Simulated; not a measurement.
These are PBE (plane waves to 420 eV, PAW) values and carry that method's errors.

Plane-averaged electrostatic potential energy along the normal, in eV from the highest filled level, for the (115) surface of silicon, 2 pairs of surface atoms bonded, one H, on a one-bond Si at depth 0.8 Å (bottom of the slab: built like the top, H on every dangling bond, free):

| z (Å) | V (eV) |
|---|---|
| 3.95 | 4.52 |
| 4.24 | 4.52 |
| 4.52 | 4.52 |
| 4.80 | 4.52 |
| 5.08 | 4.52 |
| 5.37 | 4.52 |
| 5.65 | 4.52 |
| 5.93 | 4.52 |
| 6.21 | 4.52 |
| 6.50 | 4.52 |
| 6.78 | 4.51 |
| 7.06 | 4.50 |
| 7.34 | 4.47 |
| 7.63 | 4.40 |
| 7.91 | 4.24 |
| 8.19 | 3.76 |
| 8.47 | 3.41 |
| 8.75 | 3.16 |
| 9.04 | 1.78 |
| 9.32 | -0.23 |
| 9.60 | -1.33 |
| 9.88 | -2.44 |
| 10.17 | -3.67 |
| 10.45 | -4.48 |
| 10.73 | -4.93 |
| 11.01 | -5.21 |
| 11.30 | -5.37 |
| 11.58 | -5.20 |
| 11.86 | -4.92 |
| 12.14 | -4.72 |
| 12.43 | -4.77 |
| 12.71 | -4.76 |
| 12.99 | -4.63 |
| 13.27 | -4.66 |
| 13.56 | -4.84 |
| 13.84 | -4.78 |
| 14.12 | -4.63 |
| 14.40 | -4.70 |
| 14.69 | -4.83 |
| 14.97 | -4.73 |
| 15.25 | -4.64 |
| 15.53 | -4.75 |
| 15.81 | -4.82 |
| 16.10 | -4.68 |
| 16.38 | -4.61 |
| 16.66 | -4.76 |
| 16.94 | -4.81 |
| 17.23 | -4.67 |
| 17.51 | -4.67 |
| 17.79 | -4.78 |
| 18.07 | -4.68 |
| 18.36 | -4.48 |
| 18.64 | -4.62 |
| 18.92 | -4.89 |
| 19.20 | -4.99 |
| 19.49 | -5.08 |
| 19.77 | -5.58 |
| 20.05 | -6.18 |
| 20.33 | -6.13 |
| 20.62 | -5.38 |
| 20.90 | -4.26 |
| 21.18 | -3.23 |
| 21.46 | -2.22 |
| 21.75 | -1.08 |
| 22.03 | 0.10 |
| 22.31 | 1.33 |
| 22.59 | 2.76 |
| 22.88 | 3.80 |
| 23.16 | 4.29 |
| 23.44 | 4.54 |
| 23.72 | 4.65 |
| 24.00 | 4.71 |
| 24.29 | 4.74 |
| 24.57 | 4.75 |
| 24.85 | 4.75 |
| 25.13 | 4.76 |
| 25.42 | 4.76 |
| 25.70 | 4.76 |
| 25.98 | 4.76 |
| 26.26 | 4.76 |
| 26.55 | 4.76 |
| 26.83 | 4.76 |

Model: 55-atom slab, 14.1 Å thick at the start with caps and adatoms, 4x3x1 mesh, Fermi-Dirac 0.025 eV, dipole correction, 8 atoms held, the rest relaxed; no symmetry held; spin-polarised, ending with about 1.0 μB a cell; orders that need a larger cell were not tried, no spin-orbit, no U. In PBE it is, or lies within 0.01 eV a 1x1 cell of, the lowest of the 2 structures of its composition computed so far; subsurface sites and larger cells were not tried.

The vacuum level lies 4.76 eV above the highest filled level over the top face and 4.52 eV above it under the bottom face.
